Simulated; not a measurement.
Consider Sb₂Te₃ in the Bi2Te3 type structure (space group R-3m, No. 166; a = 4.276 Å, c = 29.826 Å (hexagonal axes)).

(Cell as relaxed with PBE-D3(BJ).)

Levels (PAW, earlier PAW set): PBE-D3(BJ) (420 eV, spin-orbit coupling left out); r2SCAN+rVV10 (500 eV, scalar-relativistic without spin-orbit coupling).

Each level relaxes its own structure.

```tsv
base	PBE-D3(BJ)	r2SCAN+rVV10
volume per atom	31.49 Å³	32.82 Å³
lattice parameter a	4.276 Å	4.287 Å
```

It is then changed as follows: every lattice vector is shortened by 4.25 %, atoms relaxed at fixed cell.

```json
[
 {"quantity": "largest internal atomic displacement", "PBE-D3(BJ)": "0.121 Å", "r2SCAN+rVV10": "0.179 Å"},
 {"quantity": "pressure (mean of the normal stresses, compression positive)", "PBE-D3(BJ)": "7.9 GPa", "r2SCAN+rVV10": "6.5 GPa"},
 {"quantity": "energy relative to the base (free energy F)", "PBE-D3(BJ)": "+82 meV/atom", "r2SCAN+rVV10": "+70 meV/atom"}
]
```

PBE-D3(BJ)'s largest internal atomic displacement lies 0.058 Å below r2SCAN+rVV10's; PBE-D3(BJ)'s pressure lies 1.4 GPa above r2SCAN+rVV10's; PBE-D3(BJ)'s energy relative to the base lies 12 meV/atom above r2SCAN+rVV10's. Neither level is exact; r2SCAN+rVV10 is the comparison here, not a measurement.

The mesh was chosen for an insulator and is coarse for the gapless case. The cells carry an imposed strain or load. Stability against distortions was not tested. The final runs are not spin-polarised.
